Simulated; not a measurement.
**Effect of uniaxial strain ε_xx = +0.50 % on TiAl**

The parent structure is TiAl (space group P4/mmm, No. 123; a = 2.8241 Å, c = 4.0748 Å; relaxed with 0.1 eV smearing). Axes: x, y, z lie along a, b, c of the conventional cell.

The change: the cell is stretched by 0.50 % along x with no lateral relaxation; the atoms relax in the strained cell.

Computed with an electronic-structure code, PBE, PAW, cutoff 420 eV, spin-orbit coupling left out. Settings: 20×20×14 k-points, 0.1 eV Fermi–Dirac smearing.

```tsv
quantity	base	changed	shift
volume per atom	16.25 Å³	16.33 Å³	+0.08 Å³
energy relative to the base (free energy F)	0 meV/atom	+0.3 meV/atom	+0.3 meV/atom
pressure (mean of the normal stresses, compression positive)	0.0 GPa	-0.6 GPa	-0.6 GPa
band gap	zero	zero	–
stress (xx, yy, zz, yz, xz, xy; compression positive)	–	(-1.0, -0.3, -0.4, 0.0, 0.0, 0.0) GPa	–
```

Cost of the whole job for the changed cell (relaxation, final SCF and bands): very roughly 26 core-seconds.

Stability against distortions was not tested. The final runs are not spin-polarised.
